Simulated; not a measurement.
Start of a relaxation of (Al,Ge)(As,Ge) alloy cell AlAsGe2 (zinc blende start), prepared with a machine-learned potential:

```xyz
16
Lattice="-0.0019 5.7751 5.7731 5.7722 0.0002 5.7710 5.7746 5.7755 -0.0023" Properties=species:S:1:pos:R:3 pbc="T T T"
Ge     0.0310    -0.0222    -0.0346
Ge     2.8636     2.9034    -0.0337
Al     2.8910    -0.0318     2.8753
Ge     5.8293     2.8763     2.8836
Al     0.0020     2.9242     2.8907
Al     2.8655     5.7847     2.8881
Al     2.8705     2.8856     5.7827
Ge     5.7803     5.7531     5.8099
As     1.4353     1.4425     1.4710
As     4.3305     4.3410     1.4366
As     4.3048     1.4441     4.3219
Ge     7.1792     4.3311     4.3390
Ge     1.4506     4.3382     4.3431
As     4.3541     7.2088     4.3033
Ge     4.3333     4.3340     7.1907
Ge     7.1831     7.2062     7.1980
```

All values below come from PBE (plane waves to 420 eV, PAW). No spin–orbit coupling. Its k-point mesh 4×4×4, Fermi–Dirac width 0.01 eV.

Held fixed: nothing of the cell; free forces relaxed under 0.03 eV/Å.

Q: What does it relax into, and how much energy is released?

A: The energy falls by 0.225 eV, and the end has space group P1.

```xyz
16
Lattice="0.0137 5.7976 5.7602 5.7770 0.0075 5.7664 5.8070 5.8338 -0.0225" Properties=species:S:1:pos:R:3 pbc="T T T"
Ge     0.0672    -0.0577    -0.0881
Ge     2.8456     2.9328    -0.0527
Al     2.9476    -0.0059     2.8302
Ge     5.8716     2.8615     2.8697
Al    -0.0406     2.9579     2.8842
Al     2.8345     5.8328     2.9293
Al     2.8912     2.9379     5.7936
Ge     5.7732     5.7734     5.8631
As     1.4198     1.4599     1.4655
As     4.3482     4.3837     1.4646
As     4.3099     1.4843     4.3297
Ge     7.2054     4.4834     4.2674
Ge     1.5015     4.2786     4.2724
As     4.3860     7.2436     4.3157
Ge     4.3110     4.3353     7.1968
Ge     7.2963     7.2571     7.1355
```
